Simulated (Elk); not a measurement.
**Several settings converged on Fe (Im-3m, 1 atom in the cell)**

```
Fe
1.0
   -1.43070     1.43070     1.43070
    1.43070    -1.43070     1.43070
    1.43070     1.43070    -1.43070
Fe
1
Cartesian
  0.00000   0.00000   0.00000
```
Moments meant for the start (each program seeds them in its own way; μB, in the order of the atoms Fe): 2.5.

Base method: PBE, all-electron FP-LAPW, Elk's shipped species files, default APW+lo basis run with Elk 10.2.4.

Base settings: xctype = 20; spinpol = true; rgkmax = 7; stype = 3; swidth = 0.00367493 Ha; ngridk = 6 6 6; reducebf = 0.7; rmtscf = 0.91; nempty = 10 per atom; bfcmt = [[0.0, 0.0, -2.5]].

**The setting gmaxvr**

The mesh stays at the base's, so the ladder's end is converged at best in this setting alone.

Only quantities that move along the ladder and can be compared are tabulated.

```csv
gmaxvr,free energy less the last step's (meV/atom)
8 1/bohr,1.37
10 1/bohr,1.13
12 1/bohr,0.71
14 1/bohr,0.55
16 1/bohr,0.42
20 1/bohr,0.19
24 1/bohr,0.00
```

State of the free energy at the end of the ladder: still drifting one way, by 0.42 meV/atom over the last two steps, so the last step is no safe reference.

**The setting lmaxo**

The mesh stays at the base's, so the ladder's end is converged at best in this setting alone.

Only quantities that move along the ladder and can be compared are tabulated.

These are the values that this program gave, and no reference: the integrated charge misses the electron count noticeably.

```csv
lmaxo,free energy less the last step's (meV/atom),net moment (μB/atom)
3,54.06,2.397
4,-16.06,2.239
5,-43.89,2.232
7,1.73,2.226
8,0.00,2.226
```

Coarsest tabulated lmaxo that holds the free energy within 5 meV/atom of the last step, with all finer ones: 7; the tabulated step before, 5, is off by 44 meV/atom. The table has no row for 6, which may suffice too.

Coarsest lmaxo that holds the net moment within 0.05 μB/atom of the last step, with all finer ones: 4; the step before is off by 0.17 μB/atom.

On the base run: the starting cell has typed, rounded lattice constants, without a prior relaxation at this level. Its lattice was rescaled by up to half a per cent. With one magnetic atom in the cell only a parallel order is possible. Values depend on the basis (sphere radii, cutoffs, local orbitals), which need not be converged. Without a gap this mesh is coarse (it stands for a supercell whose shortest vector is 15 Å).
